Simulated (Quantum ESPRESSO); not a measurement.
```yaml
crystal:
  lattice:
    - [2.46360, 0.00000, 0.00000]
    - [-1.23180, 2.13354, 0.00000]
    - [0.00000, 0.00000, 24.20636]
  atoms:
    - { symbol: C, position: [0.00000, 0.00000, 0.57667] }
    - { symbol: C, position: [0.00000, 0.00000, 0.42953] }
    - { symbol: C, position: [0.33333, 0.66667, 0.42952] }
    - { symbol: C, position: [0.66667, 0.33333, 0.57048] }
```

Method: LDA (PZ), GBRV 1.5 ultrasoft (LDA) pseudopotentials (plane waves; Quantum ESPRESSO 7.5).

The set-up and first iterations of a Quantum ESPRESSO log for C (P3m1, 4 atoms in the cell):

```
     Message from routine setup:
     using ibrav=0 with symmetry is DISCOURAGED, use correct ibrav instead
     G-vector sticks info
     --------------------
     sticks:   dense  smooth     PW     G-vecs:    dense   smooth      PW
     Sum         301     241     85                41149    29453    5301

     bravais-lattice index     =            0
     lattice parameter (alat)  =       4.6555  a.u.
     unit-cell volume          =     858.6116 (a.u.)^3
     number of atoms/cell      =            4
     number of atomic types    =            1
     number of electrons       =        16.00
     number of Kohn-Sham states=           12
     kinetic-energy cutoff     =      40.0000  Ry
     charge density cutoff     =     200.0000  Ry
     scf convergence threshold =      1.0E-08
     mixing beta               =       0.3000
     number of iterations used =            8  plain     mixing
     energy convergence thresh.=      1.0E-04
   [... lines left out ...]

     atomic species   valence    mass     pseudopotential
     C                 4.00    12.01100     C ( 1.00)

      6 Sym. Ops. (no inversion) found

   Cartesian axes

     site n.     atom                  positions (alat units)
         1        C      tau(   1) = (   0.0000000   0.0000000   5.6661052  )
         2        C      tau(   2) = (   0.0000000   0.0000000   4.2203944  )
         3        C      tau(   3) = (   0.0000000   0.5773503   4.2202962  )
         4        C      tau(   4) = (   0.5000000   0.2886751   5.6053142  )

     number of k points=     5  Gaussian smearing, width (Ry)=  0.0073
                       cart. coord. in units 2pi/alat
        k(    1) = (   0.0000000   0.0000000   0.0000000), wk =   0.0800000
        k(    2) = (   0.0000000   0.2309401   0.0000000), wk =   0.4800000
        k(    3) = (   0.0000000   0.4618802   0.0000000), wk =   0.4800000
        k(    4) = (   0.2000000   0.3464102   0.0000000), wk =   0.4800000
        k(    5) = (   0.2000000   0.5773503   0.0000000), wk =   0.4800000

     Dense  grid:    41149 G-vectors     FFT dimensions: (  24,  24, 216)

     Smooth grid:    29453 G-vectors     FFT dimensions: (  20,  20, 192)

     Initial potential from superposition of free atoms

     starting charge      15.9999, renormalised to      16.0000

     negative rho (up, down):  5.107E-04 0.000E+00
     Self-consistent Calculation

     iteration #  1     ecut=    40.00 Ry     beta= 0.30

     negative rho (up, down):  2.965E-04 0.000E+00

     total energy              =     -46.14222264 Ry
     estimated scf accuracy    <       0.39281085 Ry

     iteration #  2     ecut=    40.00 Ry     beta= 0.30

     negative rho (up, down):  2.677E-04 0.000E+00

     total energy              =     -46.06157870 Ry
     estimated scf accuracy    <       0.14090041 Ry

     iteration #  3     ecut=    40.00 Ry     beta= 0.30

     negative rho (up, down):  1.376E-04 0.000E+00

     total energy              =     -46.08834348 Ry
     estimated scf accuracy    <       0.00390513 Ry
```

### Question
How does the run end?

### Answer
The relaxation ended unconverged: BFGS gave up after 29 SCF cycles ("history already reset at previous step"), with a gradient error of 1.3E-04 Ry/Bohr, still above the force threshold of 3.9E-05 Ry/Bohr. The energy criterion was met, but the forces missed theirs, so "Final energy" and "JOB DONE" don't mean convergence here. Warnings on the way: c_bands:  1 eigenvalues not converged; WARNING: bfgs curvature condition failed, Theta= 0.801. The log goes on:

```
   [... 4 blocks of this kind left out ...]

     iteration #  8     ecut=    40.00 Ry     beta= 0.30

     negative rho (up, down):  1.425E-04 0.000E+00

     total energy              =     -46.08860275 Ry
     estimated scf accuracy    <       0.00000026 Ry

     iteration #  9     ecut=    40.00 Ry     beta= 0.30

     negative rho (up, down):  1.824E-04 0.000E+00
     End of self-consistent calculation

     the Fermi energy is    -1.6322 ev

!    total energy              =     -46.08860284 Ry
     estimated scf accuracy    <          1.2E-09 Ry
     smearing contrib. (-TS)   =      -0.00000000 Ry
     internal energy E=F+TS    =     -46.08860284 Ry

     convergence has been achieved in   9 iterations

     negative rho (up, down):  1.824E-04 0.000E+00

     Forces acting on atoms (cartesian axes, Ry/au):

     atom    1 type  1   force =     0.00000000   -0.00000000   -0.10514599
     atom    2 type  1   force =     0.00000000    0.00000000    0.00077507
     atom    3 type  1   force =     0.00000000   -0.00000000    0.00103381
     atom    4 type  1   force =     0.00000000    0.00000000    0.10333710

     Total force =     0.147431     Total SCF correction =     0.000028

     BFGS Geometry Optimization
     Energy error            =      2.2E-02 Ry
     Gradient error          =      1.1E-01 Ry/Bohr

   [... lines left out ...]
     the Fermi energy is    -1.6460 ev
!    total energy              =     -46.10390525 Ry
     Total force =     0.000161     Total SCF correction =     0.000011
   [... lines left out ...]

     End of BFGS Geometry Optimization

     Final energy             =     -46.1039052547 Ry

     File ./tmp/c.bfgs deleted, as requested
Begin final coordinates

ATOMIC_POSITIONS (angstrom)
C                0.0000000000       -0.0000000000       13.7517935376
C                0.0000000000        0.0000000000       10.5295319220
C                0.0000000000        1.4223594400       10.5287904400
C                1.2317994080        0.7111797200       13.7526149254
End final coordinates

   JOB DONE.
```

The starting cell comes from a database of computed structures (which also holds hypothetical and non-ambient phases and stackings), without a prior relaxation at this level. Its lattice was rescaled by up to half a per cent. For this run, on top of that: one atom moved by 0.15 angstrom.

The run was DFT, LDA (PZ), plane waves, GBRV 1.5 ultrasoft (LDA) pseudopotentials. Main settings of its input:

- ecutwfc: 40 Ry
- ecutrho: 200 Ry
- occupations: smearing
- smearing: gauss
- degauss: 0.0073499 Ry
- potentials: {C: c_lda_v1.2.uspp.F.UPF}
- K_POINTS: automatic 5 5 1 0 0 0
- forc_conv_thr: 3.9e-05 Ry/bohr
- conv_thr: 1e-08 Ry
- mixing_beta: 0.3
